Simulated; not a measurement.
## Ru vacancy + Rh on the Ru site in hcp Ru

Level of theory: PBE, PAW (plane waves to 420 eV). Set-up: 48-site cell; 4×4×4 shifted k-points; start: the Ru site; Ru 2.72 Å away; finite-size errors of tenths of an eV; the relaxation kept the symmetry of the starting site; relaxed from one start, so a lower configuration may exist; flagged in the runs: a host that isn't quite at rest in this cell.

Neighbours after relaxation, in Å: of the emptied site: Ru 2.63, Ru 2.63, Ru 2.63, Ru 2.63, Ru 2.64, Ru 2.64, Rh 2.70, Ru 2.70 (the shell may go on); of the Rh atom: Ru 2.67, Ru 2.67, Ru 2.67, Ru 2.67, Ru 2.68, Ru 2.68, Ru 2.72, Ru 2.72 (the shell may go on).

Formation energies E_f are those of the neutral cell. Chemical conditions: host crystal and elements as references (Δμ(Ru) = 0.00 eV, Δμ(Rh) = 0.00 eV; Rh taken from its element, since no compound that bounds it was computed at this level; only phases computed here count, gases as isolated molecules at 0 K). Reference phases: Rh: fcc Rh, Ru: hcp Ru.

The name describes the start; the neighbours show where the atoms ended.

```csv
charge,moment (μB),largest move off a lattice site (Å),"E_f, host crystal and elements as references (eV)"
0,not spin-polarised,0.04,2.65
```

Flagged in the runs: a host that isn't quite at rest in this cell.

All states together cost around 40 core-minutes (rough).
